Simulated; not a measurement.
By hand: energy to part B2O3 (P3₁21) into free B2O3 molecules, per molecule

Consider the energy to part B2O3 (P3₁21) into free B2O3 molecules, per molecule. Reaction: B2O3 (P3₁21) → B2O3 (gas).

B2O3 (P3₁21), 15 atoms in the cell. Conventional cell: a = 4.4046 Å, b = 4.4046 Å, c = 8.8740 Å, α = 90.00°, β = 90.00°, γ = 120.00°.

An isolated B2O3 molecule (singlet) in a box of 16 × 11 × 13 Å.

The program with PAW potentials; structures come from PBE relaxations, nuclei static, no net charge. The program runs with its default PAW set. Other levels take these structures. The lattices are those relaxed with PBE, so at other levels the solids can be strained, which adds to the spread. Neither level's energies include a dispersion correction.

Total energies of the cells in eV, at zero smearing width. They compare only within one column; the weights balance every element.

```csv
cell,atoms,weight,PBE,LDA
B2O3 (P3₁21),15,−1,-6055.72054,-5909.49543
B2O3 (gas),5,+3,-2014.67450,-1964.64521
```

PBE: − (-6055.72054) + 3 × (-2014.67450) = 11.697 eV; dividing by 3 gives 3.90 eV.

LDA: − (-5909.49543) + 3 × (-1964.64521) = 15.560 eV; dividing by 3 gives 5.19 eV.

What follows from the PBE value: Per mole of the reaction as written, 3.899 eV × 96.485 = 376.2 kJ.
